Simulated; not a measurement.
# TiS2 (P-3m1): the defect S on the Ti site

Level of theory: PBE-D3(BJ), PAW (plane waves to 420 eV). Cell and caveats: 72-site cell; 4×3×3 shifted k-points; start: the Ti site; no Hubbard U; finite-size errors of tenths of an eV; flagged in the runs: a host that isn't quite at rest in this cell.

Neighbours after relaxation, in Å: of the S atom: S 2.32, S 2.32, S 2.32, S 2.32, S 2.32, S 2.32.

Formation energies E_f are those of the neutral cell. Chemical conditions: S-rich (Δμ(S) = 0.00 eV, Δμ(Ti) = -4.31 eV; only phases computed here count, gases as isolated molecules at 0 K); Ti-rich (Δμ(S) = -2.16 eV, Δμ(Ti) = 0.00 eV; only phases computed here count, gases as isolated molecules at 0 K). Reference phases: S: S8 molecule in a box, Ti: hcp Ti.

```json
[
 {"charge": "0", "moment (μB)": "not spin-polarised", "largest move off a lattice site (Å)": "0.10", "E_f, S-rich (eV)": "0.86", "E_f, Ti-rich (eV)": "7.33"}
]
```

Flagged in the runs: a host that isn't quite at rest in this cell.

All states together cost very roughly 100 core-minutes.
